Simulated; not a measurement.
**Ti–O bond length (Å) in related cells**

A. BaTiO3 (cubic perovskite, Pm-3m)
B. BaTiO3 (P4mm)
C. BaTiO3 (Amm2)
D. BaTiO3 (R3m)

Plane-wave PAW calculations with the program, its default PAW set. Each column's cells are at rest at that level. No structure search was made; lower ones may exist. Atoms count as bonded under 1.18 times the sum of their covalent radii (1.35 for H and a metal); two metal atoms count in their first shell alone, and not where both have two or more other neighbours (but for close pairs of Ga, In, Hg or Tl). Mean, with the range where bonds differ.

```
cell   r2SCAN (own geometry)
----  ----------------------
A                      1.997
B     2.014 (1.821 to 2.291)
C     2.017 (1.852 to 2.208)
D     2.017 (1.872 to 2.163)
```

With r2SCAN (own geometry) the value is lowest for A and highest for C and D.
